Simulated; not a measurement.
Consider this model of amorphous Ta18O49 on bcc Ta (110). Atoms 1 to 48 are the crystal's; the lateral cell is the crystal's, and c was relaxed. No test for moments was run.

```
Ta66O49
1.0
    9.95709     0.00000     0.00000
    0.00000     9.38764     0.00000
    0.00000     0.00000    19.97484
Ta O
66 49
Direct
  0.18086   0.97162   0.01669
  0.99853   0.20998   0.00992
  0.14904   0.48782   0.01496
  0.99538   0.74454   0.02379
  0.50260   0.97078   0.02314
  0.32338   0.23215   0.02666
  0.50309   0.45395   0.00872
  0.33522   0.71738   0.01798
  0.80764   0.95241   0.01933
  0.67320   0.21880   0.01698
  0.83908   0.47779   0.01235
  0.65220   0.70612   0.01271
  0.99830   0.97243   0.13039
  0.16093   0.22391   0.13764
  0.99276   0.47375   0.13462
  0.16312   0.72180   0.13315
  0.33388   0.97221   0.13764
  0.50189   0.22357   0.13688
  0.33090   0.47326   0.12895
  0.49994   0.72179   0.13676
  0.66528   0.97140   0.13945
  0.83225   0.22349   0.13556
  0.66625   0.47116   0.13279
  0.82779   0.72338   0.13442
  0.16483   0.97463   0.25208
  0.99453   0.22507   0.25386
  0.16174   0.47401   0.25015
  0.99816   0.72458   0.25149
  0.49670   0.97740   0.25422
  0.33284   0.22652   0.25183
  0.50165   0.47715   0.24823
  0.33272   0.72527   0.25140
  0.83925   0.97292   0.25095
  0.67038   0.22932   0.25390
  0.83322   0.47964   0.25245
  0.66780   0.73031   0.25545
  0.00447   0.97549   0.37001
  0.16633   0.22530   0.36601
  0.01526   0.48425   0.37206
  0.17491   0.72472   0.36627
  0.32485   0.97621   0.36999
  0.49757   0.21909   0.36705
  0.33560   0.47960   0.36214
  0.49920   0.74939   0.39518
  0.67969   0.98933   0.36085
  0.83279   0.24597   0.38288
  0.64865   0.49403   0.36401
  0.83878   0.73468   0.37441
  0.11279   0.02377   0.83821
  0.33517   0.32668   0.50135
  0.30132   0.62140   0.63648
  0.73700   0.05843   0.81090
  0.02453   0.11688   0.53507
  0.50054   0.18634   0.90933
  0.23319   0.65389   0.84135
  0.82341   0.52078   0.47478
  0.61217   0.78657   0.87695
  0.00867   0.33975   0.80934
  0.68011   0.21382   0.55687
  0.97967   0.44186   0.63480
  0.67870   0.44500   0.88840
  0.05963   0.74428   0.50323
  0.56893   0.92538   0.66131
  0.31054   0.89306   0.74747
  0.70398   0.89750   0.48973
  0.65648   0.54252   0.63937
  0.26456   0.60371   0.93216
  0.20661   0.71097   0.56397
  0.99164   0.57320   0.96154
  0.65533   0.74973   0.66244
  0.35852   0.06752   0.95730
  0.33485   0.15345   0.43120
  0.12032   0.50201   0.81282
  0.13748   0.96939   0.73829
  0.07997   0.03813   0.93357
  0.84616   0.74965   0.48720
  0.97896   0.55984   0.54983
  0.00888   0.15133   0.44097
  0.49822   0.24391   0.53851
  0.44575   0.02697   0.71971
  0.56880   0.00285   0.86199
  0.67584   0.55546   0.54971
  0.40270   0.75568   0.82115
  0.86704   0.39928   0.86586
  0.24368   0.69231   0.73049
  0.59867   0.01171   0.57819
  0.19769   0.20221   0.54472
  0.76414   0.31380   0.48366
  0.03919   0.92410   0.55551
  0.96805   0.33095   0.71957
  0.64511   0.60865   0.83330
  0.83555   0.12712   0.96200
  0.16441   0.30232   0.96603
  0.65382   0.24335   0.84042
  0.15388   0.49220   0.65708
  0.70428   0.02088   0.72020
  0.84052   0.55330   0.67229
  0.30034   0.00223   0.83243
  0.11517   0.80233   0.85108
  0.39482   0.81764   0.65223
  0.33088   0.64869   0.42700
  0.94300   0.26616   0.58939
  0.18718   0.39739   0.43472
  0.47941   0.39959   0.43129
  0.92278   0.11914   0.81551
  0.47946   0.80061   0.95352
  0.68313   0.32702   0.63489
  0.47914   0.39901   0.90057
  0.33152   0.47511   0.56152
  0.77922   0.87208   0.84350
  0.54277   0.79229   0.49064
  0.15971   0.89410   0.43773
  0.81655   0.06034   0.53399
  0.15693   0.22414   0.83075
  0.47134   0.53886   0.66587
```

Computed with PBE, scalar-relativistic without spin-orbit coupling (plane waves to 420 eV, PAW).

The film was packed at random, melted and quenched on the CHGNet potential while the crystal's atoms were held, annealed with the faces free, and all was then relaxed with DFT. O atoms were pushed apart under 1.9 Å during the dynamics, to hinder bonds among them. The hot cell started wider than the set density and was brought back towards it in steps. It is the lowest in DFT energy of 8 quenches. It is a model cell: composition and starting density were chosen by hand. No dispersion term was used.

Neighbours within Ta-Ta 3.12 Å, Ta-O 2.50 Å, O-O 1.58 Å count as bonded. Two cations that share two anions don't count as bonded, nor two that share one unless they lie closer than Ta-Ta 3.04 Å.

Which bonds join crystal and film, and how many per nm² of interface (two interfaces a cell)?

Ta-O: 41 (21.9 per nm²), Ta-Ta: 10 (5.3 per nm²).

Give the coordination and bond lengths of the film's atoms.


```json
{
 "Mean coordination of Ta by anions": "5.00 (4 with 4, 10 with 5, 4 with 6); 10 close contacts or bonds to cations besides",
 "Mean coordination of O": "2.67 (24 with 2, 17 with 3, 8 with 4)",
 "Mean Ta-O bond": "2.004 Å (spread 0.117 Å)",
 "Mean Ta-Ta close contact": "2.870 Å (spread 0.087 Å)",
 "Bond angle at Ta": "mean 104.2°, spread 28.0°",
 "Bond angle at O": "mean 112.9°, spread 26.0°"
}
```
